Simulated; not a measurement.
Electronic stopping of a B ion moving along [001] in Si (Fd-3m), on the centre line of the channel, 1.37 Å from the nearest row of atoms; real-time TDDFT, PBE. Slow rows in gapped hosts use an absorbing far layer, the others a pair of k-points in a longer cell.

```csv
v (atomic units),S_e (eV/Å),energy (keV)
0.15,5.12,6.03
0.2,6.71,10.7
0.3,?,?
0.4,13.8,42.9
0.6,23.0,96.5
0.8,34.1,172
1,43.5,268
```

Q: Fit a power law y = A x^b to S_e (y) against v (x) over the rows shown, predict the withheld row, and say how far to trust it.

A: With u = ln x and v = ln y, the means are -0.8595 and 2.766, Σ(u−ū)(v−v̄) = 3.310 and Σ(u−ū)² = 2.908, so the slope is 1.14 and the intercept 3.745. The largest residual of the fit is 1.3. At x = 0.3 it predicts 10.7; the computed value is 10.1, so the interpolation misses by +0.6 (+6.4 %). The form of the fit is imposed, not derived, and one withheld row is a single test of it.

Host atoms are fixed, cores are frozen and nuclear stopping is left out; the value is of this one path, not of a random one. The dependence on the size of the cell was not tested for this case.

At 0.15 atomic units the program warned about the path (an absorbing layer too near a slow ion, or a frozen shell that the ion may open), so those values are less certain.
